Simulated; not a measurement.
Starting structure for a constructed model of the (111) surface of fcc Pt, a pseudomorphic layer of Ir in the other hollow (bottom of the slab: a bare face, its two planes held).

```
CELL_PARAMETERS angstrom
      2.80721     0.00000     0.00000
     -1.40361     2.43112     0.00000
      0.00000     0.00000    30.00000
ATOMIC_POSITIONS crystal
  Pt 0.33333 0.66667 0.26911
  Pt 0.66667 0.33333 0.34552
  Pt 0.00000 0.00000 0.42192
  Pt 0.33333 0.66667 0.49832
  Pt 0.66667 0.33333 0.57472
  Pt 0.00000 0.00000 0.65113
  Ir 0.66667 0.33333 0.73089
```

All values below come from PBE (plane waves to 420 eV, PAW).

Set-up: 7 atoms, 13.9 Å thick at the start; mesh 15x15x1; 0.1 eV smearing; dipole correction on; 2 atoms held, the rest relaxed; start symmetry kept, larger cells not searched; no spin, no spin-orbit, no U. Held atoms (counted from 1): 1, 2.

Q: Which atoms move most when this structure relaxes, how far, and what energy is gained?

A: the energy falls by 0.099 eV. In PBE it lies 0.10 eV a 1x1 cell over the lowest computed structure of the same composition (a pseudomorphic layer of Ir in the host's stacking). Moves over a fifth of the largest (Å, atoms counted from 1):

```csv
atom,Δx,Δy,Δz
Ir7,0.00,0.00,-0.17
```

Path of the relaxation:

```
step  E − E_final (eV)  largest force component (eV/Å)
----  ----------------  ------------------------------
1                0.099                           1.027
2                0.095                           1.575
3                0.003                           0.172
4                0.000                           0.013
5                0.000                           0.013
```
